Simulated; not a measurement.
Band offsets of ZnSe less BeTe at a (001) junction, both in the zinc blende type on the lattice of ZnSe strained by -2 %, plain interfaces, from a 6/6 superlattice relaxed at PBE. Every level ran on that geometry; hybrids on coarser meshes.

Methods: PBE (plane waves to 420 eV, PAW); r2SCAN (plane waves to 500 eV, PAW); HSE06 (plane waves to 420 eV, PAW); HSE06 with spin-orbit coupling (plane waves to 420 eV, PAW). Geometries and values that name no level are of the first. Values not marked SOC have no spin–orbit coupling. Its k-point mesh 6×6×1, Fermi–Dirac width 0.01 eV. HSE06 ran on meshes of its own (5×5×4, 4×4×1, 4×4×3); its edges and gaps are taken over the mesh and over extra points off it, mostly where PBE has its edges.

```json
[
 {"level": "PBE", "valence offset (eV)": "-0.51", "conduction offset (eV)": "-1.30", "alignment": "type II"},
 {"level": "r2SCAN", "valence offset (eV)": "-0.60", "conduction offset (eV)": "-1.17", "alignment": "type II"},
 {"level": "HSE06 edges, PBE line-up", "valence offset (eV)": "___", "conduction offset (eV)": "___", "alignment": "___"},
 {"level": "HSE06", "valence offset (eV)": "___", "conduction offset (eV)": "___", "alignment": "–"},
 {"level": "HSE06+SOC", "valence offset (eV)": "___", "conduction offset (eV)": "___", "alignment": "___"}
]
```

Question: Fill in the missing entries.

Answer: 
- HSE06 edges, PBE line-up, valence offset (eV): -0.70
- HSE06 edges, PBE line-up, conduction offset (eV): -1.04
- HSE06 edges, PBE line-up, alignment: type II
- HSE06, valence offset (eV): -0.74
- HSE06, conduction offset (eV): -1.08
- HSE06+SOC, valence offset (eV): -0.90
- HSE06+SOC, conduction offset (eV): -1.07
- HSE06+SOC, alignment: type II

Against the last row, PBE's valence offset differs by +0.39 eV and its conduction offset by -0.23 eV (PBE less that row).
